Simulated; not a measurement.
# Competing hops of interstitial Cu in wurtzite BeO, charge state +1

Consider interstitial Cu in wurtzite BeO, charge state +1. Calculation: PBE, PAW (plane waves to 420 eV).

72-site cell at the relaxed PBE lattice, the Γ point alone, smearing 0.01 eV, spin-restricted, no finite-size correction. Energies are static. The charge state is imposed; whether it is stable for some Fermi level was not computed. Sites that were not tried may lie lower.

Barriers: single points on a 2×2×2 k-point mesh shifted by half a step along c at the bands' geometries.

```json
[
 {"Route": "one Cu atom jumps by itself (a rearrangement that moves the defect's centre by under 1 Å)", "Start site over the lowest site run (eV)": "0.00", "Hop (Å)": "1.48", "Forward barrier (eV)": "0.15", "Backward barrier (eV)": "0.15", "Neighbours at the start": "Be at 1.96, 2 Be at 2.20, 2 Be at 2.25; O at 1.80, 2 O at 1.99, 2 O at 2.25 Å", "Neighbours at the saddle": "Be at 1.95, Be at 2.10; O at 1.74, O at 1.81 Å", "Saddle order": "inconclusive, on a symmetry element", "Forward, on the band's own sampling (eV)": "0.13"},
 {"Route": "several atoms move together, Cu the farthest", "Start site over the lowest site run (eV)": "0.00", "Hop (Å)": "1.23", "Forward barrier (eV)": "0.44", "Backward barrier (eV)": "0.44", "Neighbours at the start": "Be at 1.96, 2 Be at 2.20, 2 Be at 2.25; O at 1.80, 2 O at 1.99, 2 O at 2.25 Å", "Neighbours at the saddle": "Be at 2.07, Be at 2.09, Be at 2.14, Be at 2.27, Be at 2.41; O at 1.89, O at 1.90, O at 1.98, O at 2.26, O at 2.29, O at 2.42 Å", "Saddle order": "inconclusive", "Forward, on the band's own sampling (eV)": "0.39"}
]
```

Paths come from nudged elastic bands with a climbing image. Of the routes that converged and passed our checks, the lowest saddle point lies 0.15 eV above the lowest of the sites run (one Cu atom jumps by itself (a rearrangement that moves the defect's centre by under 1 Å)); other sites, such as split forms, and other routes may lie lower. A band can be held on a symmetry element, so unchecked saddle points there may be too high. A further band (several atoms move together, Cu the farthest, 2.35 Å) gave 0.39 eV forward on its own sampling, 0.39 eV above the lowest site run, but a shoulder points to a second hump between its images, so it is not taken as a result.
